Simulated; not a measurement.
Start from PbZrO$_{3}$ in the cubic perovskite structure (space group Pm-3m, No. 221; a = 4.141 Å; a cell from a computed database, its experimental status unchecked).

Perturbation: every lattice vector is shortened by 5.13 %, atoms relaxed at fixed cell.

Levels (PAW, earlier PAW set): PBEsol (420 eV, spin-orbit coupling left out); r2SCAN (500 eV, spin-orbit coupling left out).

The geometry is relaxed with PBEsol.

PBEsol gap character: direct at X
PBEsol lowest conduction level above the VBM at special points: X 2.35 eV; Γ 3.65 eV; M 4.43 eV; R 6.25 eV
PBEsol pressure: 377.2 kbar

Q: Predict the gap character, lowest conduction level above the VBM at special points and pressure from r2SCAN.

A: The gap character stays direct at X; the lowest conduction level above the VBM at special points changes from X 2.35 eV; Γ 3.65 eV; M 4.43 eV; R 6.25 eV to X 2.92 eV; Γ 4.25 eV; M 5.03 eV; R 6.83 eV; the pressure goes up by 44.2 kbar to 421.4 kbar.

Single points use the geometry relaxed with PBEsol. Their cutoffs differ, which shifts pressures a little. With Pb present, leaving out spin-orbit coupling can change the band edges. The cells carry an imposed strain or load. Stability against distortions was not tested. Many cubic perovskites are stable only at high temperature; tilts and polar distortions were not tested.
